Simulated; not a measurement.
Model: C(111) 1x1 surface, 12 top atoms, 3 bilayers, bottom bilayer H-capped and fixed, every top atom capped by H; cell 7.5 x 8.7 Å; about 5 Å thick over the host's atoms, 36 atoms held. These are PBE-D3(BJ) (plane waves to 420 eV, PAW) values and carry that method's errors. k mesh 2 x 1 x 1. The slab states are spin-polarised. Slab thickness, cell and mesh are as stated and are not converged limits. Energies are static: no zero-point or thermal part. Each state was relaxed from one prepared geometry.

End state of this step: H abstracts H from the surface. Atoms near the product:

```
atom    x (Å)  y (Å)  z (Å)
-----  ------  -----  -----
C(1)    1.254  2.175  6.717
H(15)   1.250  2.172  7.823
C(16)  -0.002  4.350  6.717
C(17)   1.259  6.534  6.717
C(18)   1.261  5.078  6.238
H(30)  -0.005  4.348  7.824
H(31)   1.259  6.539  7.824
C(33)   3.776  2.175  6.717
C(35)   2.515  2.906  6.239
H(47)   3.780  2.172  7.823
C(48)   2.515  4.353  6.613
C(49)   3.771  6.534  6.717
C(50)   3.769  5.078  6.238
H(62)   2.544  4.340  9.170
H(63)   3.771  6.539  7.824
C(80)   5.032  4.350  6.717
H(94)   5.036  4.348  7.824
H(a0)   2.555  4.336  9.928
```

Problem. What energy does it take to move H2 into the gas, one a cell, with the surface relaxed behind it, and what are its closest contacts before it leaves?

Solution. 0.09 eV. Its closest contacts to the rest of the cell: H(62)...C(48) 2.56 Å, H(62)...H(94) 2.83 Å, H(62)...H(47) 2.84 Å.
